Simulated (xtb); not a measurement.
xtb 6.7.1, GFN2-xTB: Ta(O)(NEt2)2(Me) (CC[N](CC)[Ta]([CH3])(=[O])[N](CC)CC), 36 atoms. The geometry is a generated start, not checked to be a minimum at this level.

```yaml
run_flags: --grad
method: GFN2-xTB
"--acc": 1 (default)
"--etemp (K)": 300 (default)
basis_functions: 81
valence_electrons: 80
```

Charge 0 and multiplicity 1 are set for this test and not shown to be the ground state.

One run each on 1 thread. Values of broydamp tried: 0.02, 0.05, 0.1, 0.2, 0.4 (default), 0.6, 0.8, 1.

Task: How does the count of SCC iterations change with broydamp, and where is it least?

Result: Fewest SCC iterations, within one of each other: 0.2 with 15, 0.4 (default) with 15. The count rises to 23 at 0.02. All converge to one solution.

```
broydamp       SCC iterations            end
-------------  --------------  -------------
0.02                       23  same solution
0.05                       20  same solution
0.1                        17  same solution
0.2                        15  same solution
0.4 (default)              15  same solution
0.6                        17  same solution
0.8                        19  same solution
1                          20  same solution
```
